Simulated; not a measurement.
The starting structures come from a database of crystals and need not be the phases stable at ambient conditions.

 Where the default PAW files enter, the runs use the earlier of the program's two default sets.

Input:

```yaml
crystal:
  lattice:
    - [4.84693, 0.00000, 0.00000]
    - [0.00000, 4.98540, 0.00000]
    - [0.00000, 0.00000, 7.08994]
  atoms:
    - { symbol: Al, position: [0.74785, 0.96949, 0.39040] }
    - { symbol: Al, position: [0.25215, 0.03051, 0.60960] }
    - { symbol: Al, position: [0.75215, 0.46949, 0.10960] }
    - { symbol: Al, position: [0.24785, 0.53051, 0.89040] }
    - { symbol: Al, position: [0.75215, 0.03051, 0.89040] }
    - { symbol: Al, position: [0.24785, 0.96949, 0.10960] }
    - { symbol: Al, position: [0.74785, 0.53051, 0.60960] }
    - { symbol: Al, position: [0.25215, 0.46949, 0.39040] }
    - { symbol: O, position: [0.89298, 0.89802, 0.65400] }
    - { symbol: O, position: [0.10702, 0.10198, 0.34600] }
    - { symbol: O, position: [0.60702, 0.39802, 0.84600] }
    - { symbol: O, position: [0.39298, 0.60198, 0.15400] }
    - { symbol: O, position: [0.60702, 0.10198, 0.15400] }
    - { symbol: O, position: [0.39298, 0.89802, 0.84600] }
    - { symbol: O, position: [0.89298, 0.60198, 0.34600] }
    - { symbol: O, position: [0.10702, 0.39802, 0.65400] }
    - { symbol: O, position: [0.95060, 0.75000, 0.00000] }
    - { symbol: O, position: [0.04940, 0.25000, 0.00000] }
    - { symbol: O, position: [0.54940, 0.25000, 0.50000] }
    - { symbol: O, position: [0.45060, 0.75000, 0.50000] }
```

Space group of this cell: Pbcn. The cell is taken as given; by r2SCAN its mean pressure is -7.5 GPa.

Level of theory: r2SCAN (plane waves, PAW).

The current runs along the normal of the first two printed vectors; no spin-orbit coupling. Scaled by the factor s: both lengths across the current (ions clamped). Meshes 6×6×4 and 6×6 across the current in all rows.

```csv
s,mean pressure (GPa),slowest mid-gap decay constant κ (1/Å)
0.98,3.1,0.396
1.00,-7.5,0.377
1.02,-16.1,?
```

**Question.** Take the slope of the slowest mid-gap decay constant κ against ln s from the two given rows, extrapolate to s = 1.02, and say what the run there gives.

**Answer.** Slope = (0.396 − 0.377) / ln 0.98, which is negative: κ falls as the cell is stretched across the current. The line gives 0.358 1/Å at s = 1.02. The run gives 0.358 1/Å, which agrees with the line to within the rounding and the energy grid of κ: no curvature is resolved.
